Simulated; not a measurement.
Consider ZnAu in the CsCl type structure (space group Pm-3m, No. 221; a = 3.187 Å; relaxed with 0.1 eV smearing). Axes: x, y, z lie along the cube axes.

All numbers come from PBE (PAW, no spin-orbit coupling).

Strains are applied to the cell and any free atomic positions relax; under biaxial strain the out-of-plane vector relaxes too.

One change was made to it. Results:

```tsv
quantity	base	after
shortest interatomic distance	2.760 Å	2.720 Å
energy relative to the base (free energy F)	0 meV/atom	+5.0 meV/atom
```

Problem. Name the change that was made.
A. biaxial strain +0.42 %, plane normal [111], relaxed out of plane
B. biaxial strain −1.25 %, plane normal [111], relaxed out of plane
C. biaxial strain +2.50 %, plane normal [111], relaxed out of plane
D. biaxial strain +1.67 %, plane normal [111], relaxed out of plane

Solution. D, biaxial strain +1.67 %, plane normal [111], relaxed out of plane. For comparison, the energy relative to the base in the other runs: biaxial strain +0.42 %, plane normal [111], relaxed out of plane gives +0.3 meV/atom; biaxial strain −1.25 %, plane normal [111], relaxed out of plane gives +2.9 meV/atom; biaxial strain +2.50 %, plane normal [111], relaxed out of plane gives +11 meV/atom.

Whether these cells are dynamically stable was not tested.
